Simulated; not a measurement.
```
MgSe
1.0
    4.22030     0.00000     0.00000
   -2.11015     3.65488     0.00000
    0.00000     0.00000     6.78278
Mg Se
2 2
Cartesian
  2.11015   1.21829   3.37503
  0.00000   2.43659   6.76642
  2.11015   1.21829   5.95130
  0.00000   2.43659   2.55991
```

Computed with PBEsol, rigid bands (plane waves, PAW, scalar-relativistic). How the cell was made: cell and atoms relaxed with PBEsol.

Task: Predict the electron conductivity mass (n e² τ/σ) at 300 K, by direction if it differs.

Result: 0.20 (x), 0.20 (y), 0.188 (z) mₑ.

Task: And the band gap?

Result: 2.52 eV at this level; semilocal functionals usually fall short of the measured gap.

Rigid bands, one relaxation time for all states, no polarons. Spin-orbit coupling is left out; where it splits the top of the valence band it changes the hole mass and lowers the gap by about a third of the splitting.

MgSe (P6_3mc) is not the form stable at room temperature and pressure; it is a metastable, high-pressure, high- or low-temperature or hypothetical form.
